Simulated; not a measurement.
## Migration barriers: interstitial Au in silicon, charge state +1

Defect migration in silicon: interstitial Au, charge state +1. The numbers are results of PBE, PAW (plane waves to 420 eV), not measurements.

216-site cell at the relaxed PBE lattice, one k-point at (0.250, 0.250, 0.250), smearing 0.01 eV, spin-restricted, no finite-size correction. Static, classical nuclei. Spin-orbit coupling is left out. The charge state is imposed; whether it is stable for some Fermi level was not computed. Sites that were not tried may lie lower.

Barriers: single points on a 2×2×2 k-point mesh shifted by half a step at the bands' geometries.

```
Route                         Start site over the lowest site run (eV)  Hop (Å)  Forward barrier (eV)  Backward barrier (eV)       Neighbours at the start                                                                    Neighbours at the saddle                        Saddle order  Forward, on the band's own sampling (eV)
----------------------------  ----------------------------------------  -------  --------------------  ---------------------  ----------------------------  ------------------------------------------------------------------------------------------  ----------------------------------  ----------------------------------------
a direct jump of one Au atom                                      0.00     1.92                  0.08                   0.08  4 Si at 2.46, 2 Si at 2.47 Å  Si at 2.49, Si at 2.51, 2 Si at 2.53, Si at 2.73, 2 Si at 2.78, 2 Si at 2.81, Si at 2.86 Å  not checked, on a symmetry element                                      0.09
```

Paths come from nudged elastic bands with a climbing image.  A band can be held on a symmetry element, so unchecked saddle points there may be too high.

The whole set of runs took around 12 core-hours (rough).
